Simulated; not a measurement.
H on the 1x1 (110) surface of bcc W, one in a 3x3 cell, energies for each (64.5 Å²). Energies are against ½ H2(g), without zero-point or thermal terms; each row is named by its start.

These are PBE (plane waves to 420 eV, PAW) values and carry that method's errors.

Slab: 37 atoms, 6.6 Å thick at the start under the adsorbate (thin: gaps and levels are the slab's own); k 4x4x1, smearing 0.1 eV, dipole-corrected; 18 atoms held, the rest relaxed; each run with such symmetry as its start has; no spin, no spin-orbit, no U, no dispersion correction.

A negative adsorption energy means that the adsorbate is more stable on the surface than in its reference. Heights count from the host atoms within 0.3 Å of the top one.

| starting site | E_ads (eV) | height (Å) | nearest host atom (Å) | bonded to | Δ work function (eV) | lateral drift (Å) |
|---|---|---|---|---|---|---|
| top W | -0.06 | 1.85 | W 1.76 | W | 0.15 | 0.0 |
| hollow W-W-W | -0.76 | 1.11 | W 1.92 | 3 W | -0.03 | 0.1 |
| bridge W-W (span 2.8 Å) | -0.70 | 1.35 | W 1.90 | 2 W | -0.02 | 0.0 |
| bridge W-W (span 3.2 Å) | -0.53 | 1.09 | W 1.95 | 2 W | -0.03 | 0.0 |
